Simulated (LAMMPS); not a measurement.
MD from the crystal across the composition of Au (fcc) with a share x of Au sites Ni; each row has its own temperature.

Level of theory: classical MD, pair style eam, the elements' _u3.eam files (universal-3 set of Foiles, Baskes and Daw), run in LAMMPS.

| x | volume | state | enthalpy | T (K) |
|---|---|---|---|---|
| 0.25 | 16.364 ± 0.001 Å³/atom | crystal; no diffusion seen in 30 ps | -3.7634 ± 0.0002 eV/atom | 1000 |
| 0.5 | 14.953 ± 0.004 Å³/atom | crystal; no diffusion seen in 30 ps | -3.8649 ± 0.0005 eV/atom | 1070 |
| 0.75 | 13.3844 ± 0.0008 Å³/atom | crystal; no diffusion seen in 30 ps | -3.9754 ± 0.0003 eV/atom | 1140 |

Caution: the random arrangement on this lattice is imposed, and need not be a phase that exists in equilibrium.

Caution: a run this short can hold a crystal over, or a liquid under, the potential's own melting point, which these runs don't give.

States go by the mean squared displacement: a species diffuses where it passes 1.5 Å², still rises and gives D over 1e-6 cm²/s; a crystal has left its structure where atoms lie 0.35 Å off their sites on average or a cubic box changes its shape by 3 %, or the axial ratios of another lie 8 % off the starting cell's, which the potential's own relaxation can also do.

The ± values are statistical; the model's systematic error is not in them.
